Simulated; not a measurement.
## (AlSb)6/(InAs)6 zinc blende (001) superlattice on InP -2.0%

A (001) superlattice of 6 double layers of AlSb and 6 of InAs (both in the zinc blende type), in-plane lattice that of InP strained by -2 %; the cell holds Al6Sb6In6As6; its two interfaces are unlike, and offsets are their mean.

Calculation: PBE (plane waves to 420 eV, PAW). Spin–orbit coupling is left out; with elements this heavy it can move edges by tenths of an eV. Its k-point mesh 8×8×1, Fermi–Dirac width 0.01 eV.

* **period**: 39.32 Å
* **in-plane lattice vector**: 4.130 Å
* **PBE gap of the superlattice over the mesh and listed points off it**: under 0.05 eV, a closing that PBE's small gaps can cause

```
CELL_PARAMETERS angstrom
      4.13046     0.00000     0.00000
      0.00000     4.13046     0.00000
      0.00000     0.00000    39.32434
ATOMIC_POSITIONS crystal
  Al 0.00000 0.00000 0.99765
  Sb 0.50000 0.00000 0.03951
  Al 0.50000 0.50000 0.08121
  Sb 0.00000 0.50000 0.12300
  Al 0.00000 0.00000 0.16472
  Sb 0.50000 0.00000 0.20651
  Al 0.50000 0.50000 0.24827
  Sb 0.00000 0.50000 0.29007
  Al 0.00000 0.00000 0.33187
  Sb 0.50000 0.00000 0.37367
  Al 0.50000 0.50000 0.41562
  Sb 0.00000 0.50000 0.45690
  In 0.00000 0.00000 0.50465
  As 0.50000 0.00000 0.54602
  In 0.50000 0.50000 0.58779
  As 0.00000 0.50000 0.62931
  In 0.00000 0.00000 0.67100
  As 0.50000 0.00000 0.71253
  In 0.50000 0.50000 0.75416
  As 0.00000 0.50000 0.79570
  In 0.00000 0.00000 0.83728
  As 0.50000 0.00000 0.87883
  In 0.50000 0.50000 0.92032
  As 0.00000 0.50000 0.96235
```
